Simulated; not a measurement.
## Effect of uniaxial strain ε_zz = −3.00 % on KTaO3

The parent structure is KTaO$_{3}$ in the cubic perovskite structure (space group Pm-3m, No. 221; a = 3.9853 Å). Axes: x, y, z lie along the cube axes.

The change: the cell is compressed by 3.00 % along z with no lateral relaxation, atoms relaxed at fixed cell.

Calculations: PBEsol (PAW; 420 eV plane waves; no SOC). Γ-centred 8×8×8 mesh, Fermi–Dirac width 0.05 eV.

Volume per atom: 12.28 Å³ (base 12.66 Å³)
Space group: P4/mmm (No. 123) (base Pm-3m (No. 221))
Energy relative to the base (free energy F): +18 meV/atom
Pressure (mean of the normal stresses, compression positive): 7.00 GPa (base 0.00 GPa)
Band gap: 2.14 eV (base 2.14 eV)
Gap character: indirect, A → Γ
Smallest direct gap: 2.73 eV (base 2.75 eV)
Stress (xx, yy, zz, yz, xz, xy; compression positive): (2.51, 2.51, 15.99, 0.00, 0.00, 0.00) GPa

Final structure:

```
KTaO3
1.0
    3.98530     0.00000     0.00000
    0.00000     3.98530     0.00000
    0.00000     0.00000     3.86574
K Ta O
1 1 3
Direct
  0.00000   0.00000   0.00000
  0.50000   0.50000   0.50000
  0.50000   0.00000   0.50000
  0.00000   0.50000   0.50000
  0.50000   0.50000   0.00000
```

Cost of the whole job for the changed cell (relaxation, final SCF and bands): roughly 16 core-seconds.

Spin-orbit coupling, missing from the scalar runs, can matter with Ta. Whether these cells are dynamically stable was not tested. k-point labels follow each cell's own Brillouin zone.
